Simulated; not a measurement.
This concerns the reaction energy. Reaction: Na(BN)8 (P-3m1) + Na (bcc) → 2 Na(BN)4 (P6₃/mmc). The sign is products less reactants.

Na(BN)4 (P6₃/mmc), 18 atoms in the cell; this is a structure built by hand that this text hasn't matched to a measured one; metallic (partly filled levels) with PBE, k-point mesh 8×8×4 on the run's own vectors.
```yaml
crystal:
  lattice:
    - [0.00000, 2.50398, 4.33703]
    - [0.00000, 2.50398, -4.33703]
    - [-14.69324, 0.00000, 0.00000]
  atoms:
    - { symbol: B, position: [0.99946, 0.00054, 0.00000] }
    - { symbol: N, position: [0.66593, 0.83413, 0.00000] }
    - { symbol: N, position: [0.99917, 0.00083, 0.50000] }
    - { symbol: B, position: [0.66565, 0.83373, 0.50000] }
    - { symbol: B, position: [0.49925, 0.50075, 0.00000] }
    - { symbol: N, position: [0.16587, 0.33407, 0.00000] }
    - { symbol: N, position: [0.49919, 0.50081, 0.50000] }
    - { symbol: B, position: [0.16627, 0.33435, 0.50000] }
    - { symbol: B, position: [0.49882, 0.00054, 0.00000] }
    - { symbol: N, position: [0.16591, 0.83409, 0.00000] }
    - { symbol: N, position: [0.49922, 0.00083, 0.50000] }
    - { symbol: B, position: [0.16585, 0.83415, 0.50000] }
    - { symbol: B, position: [0.99946, 0.50118, 0.00000] }
    - { symbol: N, position: [0.66593, 0.33407, 0.00000] }
    - { symbol: N, position: [0.99917, 0.50078, 0.50000] }
    - { symbol: B, position: [0.66564, 0.33436, 0.50000] }
    - { symbol: Na, position: [0.83236, 0.16764, 0.25000] }
    - { symbol: Na, position: [0.83236, 0.16764, 0.75000] }
```

Na(BN)8 (P-3m1), 17 atoms in the cell; this is a structure built by hand that this text hasn't matched to a measured one, k-point mesh 8×8×5 on the run's own vectors.
```yaml
crystal:
  lattice:
    - [4.33898, -2.50511, -0.00110]
    - [-4.33898, -2.50511, 0.00110]
    - [0.00194, 0.00000, -10.71891]
  atoms:
    - { symbol: B, position: [0.99962, 0.00038, 0.93670] }
    - { symbol: N, position: [0.66618, 0.83385, 0.93709] }
    - { symbol: N, position: [0.99964, 0.00036, 0.62590] }
    - { symbol: B, position: [0.66621, 0.83346, 0.62628] }
    - { symbol: B, position: [0.49951, 0.50049, 0.93727] }
    - { symbol: N, position: [0.16615, 0.33382, 0.93709] }
    - { symbol: N, position: [0.49966, 0.50034, 0.62682] }
    - { symbol: B, position: [0.16654, 0.33379, 0.62628] }
    - { symbol: B, position: [0.49928, 0.00038, 0.93670] }
    - { symbol: N, position: [0.16617, 0.83383, 0.93617] }
    - { symbol: N, position: [0.49969, 0.00036, 0.62590] }
    - { symbol: B, position: [0.16632, 0.83368, 0.62572] }
    - { symbol: B, position: [0.99962, 0.50072, 0.93670] }
    - { symbol: N, position: [0.66618, 0.33382, 0.93709] }
    - { symbol: N, position: [0.99964, 0.50031, 0.62590] }
    - { symbol: B, position: [0.66621, 0.33379, 0.62629] }
    - { symbol: Na, position: [0.83279, 0.16721, 0.28152] }
```

Na (bcc, Im-3m), 1 atom in the cell, k-point mesh 20×20×20 on the run's own vectors. Conventional cell: a = b = c = 4.0833 Å, α = β = γ = 90.00°.

All numbers come from an electronic-structure code, plane waves with PAW, the program's default PAW set, cutoff 500 eV. The structures are at rest with PBE+D3(BJ); other levels are single points on them. Neutral cells; Fermi-Dirac smearing of at most 0.10 eV in the solids, energies taken to zero width. The lattices are those relaxed with PBE+D3(BJ), so at other levels the solids can be strained, which adds to the spread. Larger cells are relaxed on a coarser mesh till forces fall under 0.03 eV/Å, which some starts already meet. A dispersion term (D3(BJ), or D4 for r2SCAN) was computed beside these levels and is taken off wherever the name lacks it. No zero-point or thermal terms. Cells are local rest points, mostly with their start's symmetry.

### Question
Give the value at the level r2SCAN.

### Answer
0.70 eV, for Na(BN)8 (P-3m1) + Na (bcc) → 2 Na(BN)4 (P6₃/mmc).

### Question
What do the other levels give, and how wide is the spread?

### Answer
| Functional | value (eV) | less r2SCAN |
|---|---|---|
| r2SCAN+D4 | 0.61 | -0.09 |

The levels shown span 0.09 eV, from r2SCAN+D4 (0.61) to r2SCAN (0.70).
